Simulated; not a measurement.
**ZnInGaO4, pressure series**

Start from ZnInGaO₄ (space group R3m, No. 160; a = 3.315 Å, c = 25.751 Å (hexagonal axes)).

The cell is an ordered model of the layered oxide, with Ga and Zn in separate layers; in the real crystal they share one site at random. Cell and atoms are relaxed at each pressure.

Calculations: unnamed code, PBEsol, PAW, cutoff 420 eV, no spin-orbit coupling.

Notes on the quantities. enthalpy: H = E + PV relative to the base's energy.

```
variant            shortest interatomic distance  band gap     density       enthalpy
-----------------  -----------------------------  --------  ----------  -------------
base                                     1.914 Å   1.17 eV  6.38 g/cm³              –
pressure 0.9 GPa                         1.911 Å   1.19 eV  6.42 g/cm³  +0.07 eV/atom
pressure 2.1 GPa                         1.906 Å   1.22 eV  6.46 g/cm³  +0.15 eV/atom
pressure 4.5 GPa                         1.898 Å   1.27 eV  6.54 g/cm³  +0.32 eV/atom
pressure 9 GPa                           1.885 Å   1.35 eV  6.69 g/cm³  +0.64 eV/atom
pressure 15 GPa                          1.868 Å   1.46 eV  6.87 g/cm³  +1.05 eV/atom
pressure 22.5 GPa                        1.850 Å   1.58 eV  7.08 g/cm³  +1.55 eV/atom
pressure 30 GPa                          1.835 Å   1.69 eV  7.27 g/cm³  +2.04 eV/atom
```

Load acts through the strain it causes; cell and atoms are relaxed under it. Whether these cells are dynamically stable was not tested. Competing high-pressure phases were not computed.
